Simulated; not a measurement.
H on the unreconstructed (0001) surface of Ti2AlC (top plane Al), one in a 2x2 cell: adsorption energies (eV for each) against ½ H2(g) (plane waves, PAW). Structures relaxed with PBE; the other functionals are single points on them, with slab and gas at the same level. No dispersion, zero-point or thermal terms. The other hollow, over Ti, is not in the table, so "lowest" below means lowest of these three sites.

```
site                                    PBE  RPBE  r2SCAN
-------------------------------------  ----  ----  ------
top Al                                 0.06   [?]    0.00
hollow Al-Al-Al over C at depth 3.4 Å  0.31   [?]    0.32
bridge Al-Al (span 3.1 Å)              0.27   [?]    0.26
```

Problem. Complete the blanks.

Solution. 
- top Al, RPBE: 0.13
- hollow Al-Al-Al over C at depth 3.4 Å, RPBE: 0.41
- bridge Al-Al (span 3.1 Å), RPBE: 0.36

RPBE moves the energies by 0.09 eV on average against PBE and puts 'top Al' lowest, as PBE does. r2SCAN moves the energies by -0.02 eV on average against PBE and puts 'top Al' lowest, as PBE does.

The program is a quantum-chemistry and plane-wave code.
